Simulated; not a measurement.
Consider this model of amorphous silicon oxide (Si₂₄O₄₇).

```yaml
crystal:
  lattice:
    - [10.24510, 0.00000, 0.00000]
    - [0.00000, 10.24510, 0.00000]
    - [0.00000, 0.00000, 10.24510]
  atoms:
    - { symbol: Si, position: [0.54689, 0.34196, 0.15739] }
    - { symbol: Si, position: [0.00441, 0.23611, 0.02926] }
    - { symbol: Si, position: [0.10091, 0.55412, 0.38268] }
    - { symbol: Si, position: [0.19336, 0.46194, 0.92092] }
    - { symbol: Si, position: [0.42089, 0.93056, 0.83313] }
    - { symbol: Si, position: [0.80212, 0.17001, 0.47356] }
    - { symbol: Si, position: [0.92758, 0.35547, 0.27873] }
    - { symbol: Si, position: [0.33719, 0.55236, 0.17720] }
    - { symbol: Si, position: [0.62658, 0.51532, 0.41300] }
    - { symbol: Si, position: [0.85670, 0.62916, 0.25674] }
    - { symbol: Si, position: [0.23533, 0.76735, 0.01481] }
    - { symbol: Si, position: [0.92208, 0.00030, 0.56392] }
    - { symbol: Si, position: [0.74786, 0.36481, 0.91223] }
    - { symbol: Si, position: [0.15908, 0.91827, 0.68654] }
    - { symbol: Si, position: [0.45652, 0.74697, 0.52629] }
    - { symbol: Si, position: [0.74961, 0.83492, 0.04434] }
    - { symbol: Si, position: [0.67173, 0.62619, 0.84595] }
    - { symbol: Si, position: [0.18195, 0.60936, 0.67497] }
    - { symbol: Si, position: [0.52492, 0.03569, 0.09612] }
    - { symbol: Si, position: [0.67059, 0.84900, 0.65782] }
    - { symbol: Si, position: [0.62762, 0.31446, 0.63353] }
    - { symbol: Si, position: [0.00936, 0.94744, 0.93287] }
    - { symbol: Si, position: [0.42164, 0.45741, 0.75579] }
    - { symbol: Si, position: [0.37783, 0.81633, 0.24794] }
    - { symbol: O, position: [0.44968, 0.03620, 0.95343] }
    - { symbol: O, position: [0.59610, 0.40793, 0.29389] }
    - { symbol: O, position: [0.47309, 0.33464, 0.66906] }
    - { symbol: O, position: [0.00155, 0.66110, 0.31789] }
    - { symbol: O, position: [0.84222, 0.02203, 0.42069] }
    - { symbol: O, position: [0.04537, 0.08404, 0.00734] }
    - { symbol: O, position: [0.40225, 0.41484, 0.13776] }
    - { symbol: O, position: [0.23821, 0.59076, 0.03352] }
    - { symbol: O, position: [0.78404, 0.51795, 0.88313] }
    - { symbol: O, position: [0.81502, 0.92023, 0.65273] }
    - { symbol: O, position: [0.43770, 0.67510, 0.18514] }
    - { symbol: O, position: [0.23664, 0.54797, 0.29756] }
    - { symbol: O, position: [0.86108, 0.89945, 0.95079] }
    - { symbol: O, position: [0.65711, 0.73112, 0.96581] }
    - { symbol: O, position: [0.16829, 0.76209, 0.70691] }
    - { symbol: O, position: [0.11361, 0.58491, 0.53602] }
    - { symbol: O, position: [0.60152, 0.83646, 0.51623] }
    - { symbol: O, position: [0.32481, 0.54309, 0.66544] }
    - { symbol: O, position: [0.11396, 0.34861, 0.99307] }
    - { symbol: O, position: [0.91253, 0.16131, 0.59395] }
    - { symbol: O, position: [0.35540, 0.80301, 0.91701] }
    - { symbol: O, position: [0.53498, 0.54595, 0.82280] }
    - { symbol: O, position: [0.81838, 0.74893, 0.16035] }
    - { symbol: O, position: [0.52982, 0.18323, 0.15847] }
    - { symbol: O, position: [0.71114, 0.70432, 0.71550] }
    - { symbol: O, position: [0.69819, 0.30030, 0.77563] }
    - { symbol: O, position: [0.36259, 0.81206, 0.40237] }
    - { symbol: O, position: [0.87202, 0.27504, 0.95290] }
    - { symbol: O, position: [0.33063, 0.40056, 0.87476] }
    - { symbol: O, position: [0.56447, 0.91468, 0.76475] }
    - { symbol: O, position: [0.98751, 0.24441, 0.18524] }
    - { symbol: O, position: [0.09425, 0.81650, 0.96948] }
    - { symbol: O, position: [0.66781, 0.96412, 0.08867] }
    - { symbol: O, position: [0.04046, 0.40760, 0.37640] }
    - { symbol: O, position: [0.81685, 0.28344, 0.36516] }
    - { symbol: O, position: [0.65746, 0.18652, 0.54247] }
    - { symbol: O, position: [0.04799, 0.98053, 0.78369] }
    - { symbol: O, position: [0.23929, 0.81580, 0.16528] }
    - { symbol: O, position: [0.07586, 0.94931, 0.55066] }
    - { symbol: O, position: [0.44919, 0.94833, 0.20341] }
    - { symbol: O, position: [0.74831, 0.60952, 0.36968] }
    - { symbol: O, position: [0.30252, 0.97886, 0.73192] }
    - { symbol: O, position: [0.67481, 0.44017, 0.54730] }
    - { symbol: O, position: [0.87341, 0.48037, 0.19149] }
    - { symbol: O, position: [0.64035, 0.36788, 0.03105] }
    - { symbol: O, position: [0.50104, 0.60317, 0.44519] }
    - { symbol: O, position: [0.11511, 0.53701, 0.80551] }
```

Methods: PBE, scalar-relativistic without spin-orbit coupling; r2SCAN, scalar-relativistic without spin-orbit coupling; HSE06, scalar-relativistic without spin-orbit coupling. Neutral PBE cell, which sets geometry, pressure and energy: sampling: a 2×2×2 Γ-centred mesh; Fermi-Dirac width 0.02 eV; no spin polarisation. The usual formal charges leave 2 electrons over, so the level spacing at the Fermi energy parts defect or band states and needn't be the band gap. Exact exchange is cut at the faces of this 10 Å cell, which leaves hybrid gaps a finite-size error.

A CHGNet melt-quench gave the starting glass, which DFT then relaxed. O atoms were pushed apart under 1.9 Å during the dynamics, to hinder bonds among them. The hot cell started wider than the set density and was brought back towards it in steps. It is the lowest in DFT energy of 2 quenches. It is a model cell: composition and starting density were chosen by hand, and all elements were melted together. No dispersion term was used. Its density started from a set value of 2.20 and ended at 2.20 g/cm³. The simulated quench (nominally 400 K/ps over its main leg) is rapid and tends to freeze in more defects than a deposited or slowly cooled glass has. Values belong to this one cell and scatter from quench to quench. The volume was held where the preparation left it.

Task: Give the pressure, the energy against reference phases and the spacing of the highest filled and lowest empty levels.

Result: 
| Property | Result |
|---|---|
| Pressure on a 2×2×2 Γ-centred mesh | -0.15 GPa |
| Largest force and stress component on that mesh (the relaxation ran on the zone centre alone) | 0.25 eV/Å and 1.4 GPa |
| Energy relative to alpha cristobalite + silicon (lowest mix at this level among the phases computed, not always the ambient ones) | 0.158 eV/atom |
| Level spacing at the Fermi energy on a 2×2×2 Γ-centred mesh (PBE) | 1.48 eV |
| Level spacing at the Fermi energy at the zone centre (PBE) | 1.67 eV |
| Level spacing at the Fermi energy at the zone centre (r2SCAN) | 2.00 eV |
| Level spacing at the Fermi energy at the zone centre (HSE06) | 2.63 eV |
| Distance between the nearest levels spread over more than a fifth of the atoms or a third of the atoms of their main element (six at least) (PBE, zone centre) | 5.23 eV |

Task: At PBE and the zone centre, how localised are the states just below and above the Fermi level (participation number: the atoms over which a state spreads)?

Result: The highest filled state is spread over 3.4 atoms' worth, largest on Si15, with weights by element (charge in smoothed Voronoi cells) Si 0.58, O 0.42. The lowest empty state is spread over 42.6 atoms' worth, largest on O32, with weights by element (charge in smoothed Voronoi cells) O 0.64, Si 0.36.

At PBE the levels at the filled edge of the gap are localised (band-tail or defect states), and the nearest spread-out levels lie 5.2 eV apart at the zone centre.

Neighbours within Si-Si 2.60 Å, Si-O 1.98 Å, O-O 1.58 Å count as bonded. Two cations that share two anions don't count as bonded, nor two that share one unless they lie closer than Si-Si 2.38 Å.

Added carriers, by PBE, scalar-relativistic without spin-orbit coupling run with an electronic-structure code on the zone centre alone. Charged cells keep the cell fixed and stand in a uniform background, with no image correction, at a width of 0.01 eV; where the count is odd the moment is locked at 1 μB, unless the neutral cell bore moments. Each starts from the undistorted neutral geometry alone. PBE's self-interaction favours spread-out carriers, so it can miss traps that a hybrid finds.

Task: What happens at PBE when the cell takes an extra electron and the atoms relax?

Result: Relaxation lowers the charged cell by 1.51 eV. The largest moves are O43 1.26 Å, O30 0.66 Å, Si4 0.64 Å, O55 0.55 Å. The highest filled level spreads over 3.3 atoms' worth, most on Si15 (weight 0.53). The neutral cell's highest filled state, already full, lay there too, so this level needn't be the one that took the added electron; the broken bond points to a trap at Si4. Bonds broken: Si4-O32. Made neutral again at that geometry, the cell lies +1.08 eV from the neutral start (a closed shell was imposed there, with levels 0.19 eV apart, so this is an upper bound).

Task: What happens at PBE when the cell takes a hole and the atoms relax?

Result: Relaxation lowers the charged cell by 0.93 eV. The largest moves are O42 0.35 Å, Si15 0.25 Å, O40 0.22 Å, O27 0.14 Å. The level that was emptied spreads over 5.5 atoms' worth, most on Si15 (weight 0.40): a localised (trapped) carrier, which neighbours of that atom can share. No bond crosses its cut-off with a change of over 0.15 Å. Made neutral again at that geometry, the cell lies +0.62 eV from the neutral start.

Task: What happens at PBE when the cell takes two holes and the atoms relax?

Result: Relaxation lowers the charged cell by 4.30 eV. The largest moves are O42 0.91 Å, O41 0.75 Å, O39 0.59 Å, O40 0.54 Å. Bonds formed: Si15-O42. The two holes are trapped there: they empty the localised state on Si15, which then binds O42. The lowest empty level after relaxation spreads over 49.8 atoms' worth, most on O32 (weight 0.04), and isn't the state that the holes emptied. Made neutral again at that geometry, the cell lies +2.31 eV from the neutral start.

A PBE run started with 1 μB on atoms that lack a bond or may hold spare charge lost its moments; other starts weren't tried.
